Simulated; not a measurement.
## TlBr, point defects

The parent structure is an 8-atom supercell of TlBr in the CsCl type structure (space group Pm-3m, No. 221) at its relaxed geometry.

```yaml
crystal:
  lattice:
    - [3.91453, -3.91453, -3.91453]
    - [-3.91453, 3.91453, -3.91453]
    - [3.91453, 3.91453, 3.91453]
  atoms:
    - { symbol: Tl, position: [0.50000, 0.50000, 0.00000] }
    - { symbol: Tl, position: [0.00000, 0.00000, 0.00000] }
    - { symbol: Tl, position: [0.00000, 0.50000, 0.50000] }
    - { symbol: Tl, position: [0.50000, 0.00000, 0.50000] }
    - { symbol: Br, position: [0.50000, 0.50000, 0.50000] }
    - { symbol: Br, position: [0.00000, 0.00000, 0.50000] }
    - { symbol: Br, position: [0.00000, 0.50000, 0.00000] }
    - { symbol: Br, position: [0.50000, 0.00000, 0.00000] }
```

One neutral defect a cell, atoms relaxed at fixed cell.

Calculations: Kohn–Sham DFT with the PBEsol functional, run with PAW and 420 eV plane waves, spin-orbit coupling left out.

| change | largest displacement of a host atom from its site in the perfect cell | pressure |
|---|---|---|
| perfect supercell | – | 0.0 GPa |
| Tl on a Br site (antisite) | 0.03 Å | -0.5 GPa |
| H interstitial (started 1.96 Å from the nearest host atom) | ? | ? |
| Br on a Tl site (antisite) | 0.01 Å | -1.2 GPa |
| Tl vacancy | 1.19 Å | -0.6 GPa |
| Fe on a Tl site, symmetric start | 0.00 Å | -2.3 GPa |

**Question.** What belongs in the blanks?

**Answer.** 
- H interstitial (started 1.96 Å from the nearest host atom), largest displacement of a host atom from its site in the perfect cell: 0.24 Å
- H interstitial (started 1.96 Å from the nearest host atom), pressure: 0.4 GPa

The cell is small, so the values are those of an ordered compound at a high defect concentration; dilute-limit values will differ. A case with no gap was solved on a k-mesh chosen for an insulator, which is coarse for it. Defects with a symmetric start kept the site's symmetry and may sit on a saddle; the others started slightly shaken. Seeded moments were not kept for Tl on a Br site (antisite), H interstitial (started 1.96 Å from the nearest host atom), Br on a Tl site (antisite) and Tl vacancy. No Hubbard U is applied and the magnetic state is the run's own (Tl3FeBr4 magnetic); small cells can't hold the antiferromagnetic order that many such compounds have, so gaps and moments can be off.
